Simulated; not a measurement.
Start of a relaxation of Ir-slab on ZrN(111), Zr-ended-slab (a run towards one local minimum of the spacing) (layers strained to one cell):

```xyz
37
Lattice="5.5596 0.0000 0.0000 -2.7798 4.8148 0.0000 0.0000 0.0000 35.2700" Properties=species:S:1:pos:R:3 pbc="T T T"
Zr     0.9266     1.6049     9.0000
Zr     0.9266     4.8148     9.0000
Zr    -1.8532     3.2099     9.0000
N     -0.9266     4.8148    10.3221
N      1.8532     3.2099    10.3221
N     -0.9266     1.6049    10.3221
Zr     0.0000     0.0000    11.6443
Zr     0.0000     3.2099    11.6443
Zr     2.7798     1.6049    11.6443
N      0.9266     1.6049    12.9664
N      0.9266     4.8148    12.9664
N     -1.8532     3.2099    12.9664
Zr    -0.9266     4.8148    14.2885
Zr     1.8532     3.2099    14.2885
Zr    -0.9266     1.6049    14.2885
N      0.0000     0.0000    15.6107
N      0.0000     3.2099    15.6107
N      2.7798     1.6049    15.6107
Zr     0.9266     1.6049    16.9328
Zr     0.9266     4.8148    16.9328
Zr    -1.8532     3.2099    16.9328
Ir     0.0000     0.0000    19.6187
Ir    -1.3899     2.4074    19.6187
Ir     2.7798     0.0000    19.6187
Ir     1.3899     2.4074    19.6187
Ir     0.0000     1.6049    21.8357
Ir    -1.3899     4.0123    21.8357
Ir     2.7798     1.6049    21.8357
Ir     1.3899     4.0123    21.8357
Ir     1.3899     0.8025    24.0527
Ir     0.0000     3.2099    24.0527
Ir     4.1697     0.8025    24.0527
Ir     2.7798     3.2099    24.0527
Ir     0.0000     0.0000    26.2698
Ir    -1.3899     2.4074    26.2698
Ir     2.7798     0.0000    26.2698
Ir     1.3899     2.4074    26.2698
```

These are PBE+D3(BJ) (plane waves to 420 eV, PAW) values and carry that method's errors. Spin–orbit coupling is left out. Its k-point mesh 7×7×1, Fermi–Dirac width 0.05 eV. A dipole correction is on.

Held fixed: the whole cell; x and y of atoms 30, 31, 32, 33, 34, 35, 36, 37 are held; free forces relaxed under 0.02 eV/Å.

What does it relax into, and how much energy is released?

The energy falls by 1.743 eV, and the end has space group P3, which the start had and the run cannot lower; the largest move of an atom within the cell is 0.321 Å (Ir35).

```xyz
37
Lattice="5.5596 0.0000 0.0000 -2.7798 4.8148 0.0000 0.0000 0.0000 35.2700" Properties=species:S:1:pos:R:3 pbc="T T T"
Zr     0.9271     1.6062     9.2401
Zr     0.9253     4.8146     9.2401
Zr    -1.8524     3.2089     9.2401
N     -0.9270     4.8150    10.5106
N      1.8536     3.2101    10.5106
N     -0.9265     1.6045    10.5106
Zr     0.0000     0.0000    11.7970
Zr     0.0000     3.2099    11.7968
Zr     2.7798     1.6049    11.7973
N      0.9250     1.6020    13.1500
N      0.9299     4.8149    13.1500
N     -1.8550     3.2127    13.1500
Zr    -0.9223     4.8130    14.5085
Zr     1.8495     3.2070    14.5085
Zr    -0.9272     1.6096    14.5085
N      0.0000     0.0000    15.7361
N      0.0000     3.2099    15.8138
N      2.7798     1.6049    15.8184
Zr     0.8989     1.5662    17.0915
Zr     0.9740     4.8102    17.0915
Zr    -1.8729     3.2532    17.0915
Ir     0.0000     0.0000    19.3711
Ir    -1.3441     2.2948    19.4122
Ir     2.6594     0.0166    19.4122
Ir     1.4645     2.5034    19.4122
Ir     0.0513     1.6030    21.6339
Ir    -1.4172     3.9689    21.6339
Ir     2.7798     1.6049    21.6317
Ir     1.3660     4.0577    21.6339
Ir     1.3899     0.8025    23.8005
Ir     0.0000     3.2099    23.7958
Ir     4.1697     0.8025    23.8005
Ir     2.7798     3.2099    23.8005
Ir     0.0000     0.0000    25.9544
Ir    -1.3899     2.4074    25.9492
Ir     2.7798     0.0000    25.9492
Ir     1.3899     2.4074    25.9492
```
